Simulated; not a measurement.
# TaSe3 (space group P2_1/m, No. 11; a cell from a computed database, its experimental status unchecked; layered, with the layers parallel to b and a+c)

```xyz
16
Lattice="9.9324 0.0000 0.0000 0.0000 3.4571 0.0000 -3.1457 0.0000 10.0274" Properties=species:S:1:pos:R:3 pbc="T T T"
Ta    -0.5681     2.5929     3.3068
Ta     7.3547     0.8643     6.7206
Ta     1.1674     2.5929     8.0974
Ta     5.6193     0.8643     1.9300
Se    -0.6986     2.5929     6.0310
Se     7.4853     0.8643     3.9964
Se     5.4541     2.5929     6.1329
Se     1.3326     0.8643     3.8945
Se     2.8254     0.8643     9.2011
Se     3.9613     2.5929     0.8263
Se    -0.7377     0.8643     8.7143
Se     7.5244     2.5929     1.3131
Se     0.2610     0.8643     1.5482
Se     6.5257     2.5929     8.4792
Se     2.1656     0.8643     6.4021
Se     4.6211     2.5929     3.6253
```

Method: PBEsol (PAW; 420 eV plane waves; spin-orbit coupling left out). k-mesh 4×11×4 (Γ-centred); smearing 0.05 eV (Fermi–Dirac).

The volume per atom is 21.52 Å³, the density comes out as 8.06 g/cm³ and the band gap comes out as zero. The total energy is -6520.479 eV/atom (σ→0; compares only within this code and set-up).

Spin-orbit coupling, missing from the scalar runs, can matter with Ta. Whether these cells are dynamically stable was not tested. All final runs are without spin polarisation. No dispersion term is included in the PBEsol runs. The zero gap agrees with the metallic conduction known for TaSe3.
